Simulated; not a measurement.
An H-capped wurtzite BeO nanowire along [0001], 12 atoms a period besides the caps, stretched and compressed along its axis from its relaxed period of 4.313 Å, atoms relaxed at each length.

Computed with PBE (plane waves to 420 eV, PAW). Mesh 1×1×8. No spin polarisation. It repeats along c; a and b span vacuum. An idealised model, cut from the bulk lattice. Only distortions within the start's symmetry and period were free. Buckling under compression is shut out by symmetry and the short period. Energies are free energies at a Fermi–Dirac width of 0.02 eV, from the unstrained cell.

```tsv
strain (%)	energy (meV a period)	axial force (nN)	PBE gap (eV)
-3.0	…	…	…
-1.5	+20	-1.04	6.50
0.0	0	+0.01	6.38
+1.5	+18	+0.86	6.25
+3.0	…	…	…
+6.0	+224	+2.26	5.90
```

Task: Complete the blanks.

Result: 
- +3.0, energy (meV a period): +68
- +3.0, axial force (nN): +1.49
- +3.0, PBE gap (eV): 6.13
- -3.0, energy (meV a period): +87
- -3.0, axial force (nN): -2.27
- -3.0, PBE gap (eV): 6.59
